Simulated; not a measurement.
```
CELL_PARAMETERS angstrom
      5.35429     0.00000    -0.40062
      0.00000    10.23100     0.00000
     -0.38106     0.00000     5.08731
ATOMIC_POSITIONS crystal
  Hf 0.52992 0.35258 0.25282
  Hf 0.54549 0.85748 0.27164
  Ti 0.94341 0.39534 0.77988
  Hf 0.97333 0.89702 0.82422
  Ti 0.44341 0.10466 0.77988
  Hf 0.47333 0.60298 0.82422
  Hf 0.02992 0.14742 0.25282
  Hf 0.04549 0.64252 0.27164
  O  0.80153 0.48869 0.07904
  O  0.81494 0.98499 0.12431
  O  0.61101 0.46266 0.60416
  O  0.60846 0.97576 0.62244
  O  0.11101 0.03734 0.60416
  O  0.10846 0.52424 0.62244
  O  0.30153 0.01131 0.07904
  O  0.31494 0.51501 0.12431
  O  0.37905 0.21704 0.48072
  O  0.37993 0.72354 0.49932
  O  0.18220 0.27471 0.98970
  O  0.23076 0.75994 0.00774
  O  0.68220 0.22529 0.98970
  O  0.73076 0.74006 0.00774
  O  0.87905 0.28296 0.48072
  O  0.87993 0.77646 0.49932
```

These are PBE (plane waves to 420 eV, PAW) values and carry that method's errors. Spin–orbit coupling is left out; the runs are not spin-polarised; PBE gaps are too small against experiment. Its k-point mesh 4×2×4, Fermi–Dirac width 0.01 eV.

Question: Give the composition and order of this alloy cell, and its volume, bond lengths and gap.

Answer: A 24-atom cell of (Hf,Ti)O2 started in the polar orthorhombic (Pca2_1) structure, site fractions Hf 0.750, Ti 0.250, short-range order 0.00 among the nearest mixed sites of the first mixed sublattice (0 is random, a negative value favours unlike neighbours), space group Pc at the end, its cell sheared by up to 9° against the end member's.
The volume per atom is 11.55 Å³. The Hf–O bonds (within 1.22 times the sum of covalent radii) comes out as 2.160 Å on average, from 2.029 to 2.348 (42) and the O–Ti bonds (within 1.22 times the sum of covalent radii) comes out as 2.152 Å on average, from 1.839 to 2.743 (14). The check of the structure type is not passed: over a tenth of the atoms count other neighbours than the ideal type within 1.2 times their shortest bond (scaled by covalent radii), so no mixing enthalpy is given and the PBE gap over the mesh and listed points off it is 3.19 eV.
